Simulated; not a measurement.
Take Pd in the fcc (Cu type) structure (space group Fm-3m, No. 225; a = 3.943 Å) as the base. Axes: x, y, z lie along the cube axes.

Computed with PBE, without spin-orbit coupling.

Strains are applied to the cell and any free atomic positions relax.

One change was made to it. Results:

```json
[
 {"quantity": "pressure (mean of the normal stresses, compression positive)", "base": "0.0 GPa", "after": "-4.4 GPa"},
 {"quantity": "energy relative to the base (free energy F)", "base": "0 meV/atom", "after": "+7.8 meV/atom"},
 {"quantity": "shortest interatomic distance", "base": "2.788 Å", "after": "2.788 Å"}
]
```

### Question
What was done to the base?
(A) uniaxial strain ε_xx = −0.25 %
(B) isotropic strain +3.97 %
(C) uniaxial strain ε_zz = −0.66 %
(D) uniaxial strain ε_yy = +2.94 %

### Answer
D, uniaxial strain ε_yy = +2.94 %. For comparison, the energy relative to the base in the other runs: uniaxial strain ε_zz = −0.66 % gives +0.4 meV/atom; isotropic strain +3.97 % gives +95 meV/atom; uniaxial strain ε_xx = −0.25 % gives +0.1 meV/atom.

Without a gap, meshes like the base's 20×20×20 leave anisotropic stresses uncertain by several tenths of a GPa, and small strain energies with them. Whether these cells are dynamically stable was not tested. All final runs are without spin polarisation. Pd lies near a magnetic instability that expansion can trigger; it was not tested.
